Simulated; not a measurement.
Seebeck coefficient (μV/K, mean over directions) of p-type AlAs (F-43m) against carrier density, r2SCAN with spin-orbit coupling, rigid bands run with an electronic-structure code. Computed gap 1.72 eV; densities at which minority carriers matter at this gap, or further valleys turn the trend, are left out. Conductivity mass 0.59 mₑ (harmonic mean over directions), N_v = 2.4e19 cm⁻³ at 300 K.

```json
[
 {"hole density": "1e16 cm⁻³", "300 K": "895", "500 K": "980"},
 {"hole density": "1e17 cm⁻³", "300 K": "696", "500 K": "782"},
 {"hole density": "1e18 cm⁻³", "300 K": "498", "500 K": "584"},
 {"hole density": "3e18 cm⁻³", "300 K": "(withheld)", "500 K": "490"},
 {"hole density": "1e19 cm⁻³", "300 K": "304", "500 K": "387"},
 {"hole density": "3e19 cm⁻³", "300 K": "218", "500 K": "297"},
 {"hole density": "1e20 cm⁻³", "300 K": "139", "500 K": "206"},
 {"hole density": "3e20 cm⁻³", "300 K": "(withheld)", "500 K": "138"},
 {"hole density": "1e21 cm⁻³", "300 K": "51", "500 K": "(withheld)"}
]
```

Fill in the missing entries.


- 3e18 cm⁻³, 300 K: 404
- 3e20 cm⁻³, 300 K: 88
- 1e21 cm⁻³, 500 K: 83

Rigid bands with a gap fixed in temperature, one relaxation time for all states, no polarons or phonon drag, and whether or not such doping can be reached.
